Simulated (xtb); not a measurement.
xtb 6.7.1, GFN1-xTB: Co(Cl)(fmdH)(OH2)2 ([OH2]->[Co]1(<-[OH2])([Cl])[NH]C=[NH]->1), charge 0, multiplicity 4, 14 atoms. The geometry is a generated start, not checked to be a minimum at this level.

- run flags = --grad
- method = GFN1-xTB
- --acc = 1 (default)
- --etemp (K) = 300 (default)
- basis functions = 54
- valence electrons = 49

```xyz
14

Co     0.2769     0.4325    -0.1407
Cl     0.8586     1.9616    -1.4792
C      1.3920    -1.3358     1.0744
N      1.3074    -0.1219     1.5427
N      0.9143    -1.5059    -0.1372
H      1.8346    -2.1617     1.6448
H      1.6767     0.0491     2.4660
H      0.9600    -2.4438    -0.5092
O     -1.5333     0.1214    -1.7334
H     -1.3450    -0.7189    -2.1613
H     -1.1729     0.8137    -2.3080
O     -1.5457     1.4012     0.8210
H     -2.2370     1.1619     0.1925
H     -1.3866     2.3466     0.7275
```

Charge 0 and multiplicity 4 are set for this test and not shown to be the ground state. GFN-xTB has no spin term: --uhf 3 sets the occupations alone.

One run each on 1 thread. Values of broydamp tried: 0.02, 0.05, 0.1, 0.2, 0.4 (default), 0.6, 0.8, 1.

Question: Predict the course of the SCC iterations along this series.

Answer: Fewest SCC iterations, within one of each other: 0.4 (default) with 15, 0.6 with 16. The count rises to 30 at 0.02. All converge to one solution.

```csv
broydamp,SCC iterations,end
0.02,30,same solution
0.05,20,same solution
0.1,19,same solution
0.2,17,same solution
0.4 (default),15,same solution
0.6,16,same solution
0.8,17,same solution
1,19,same solution
```
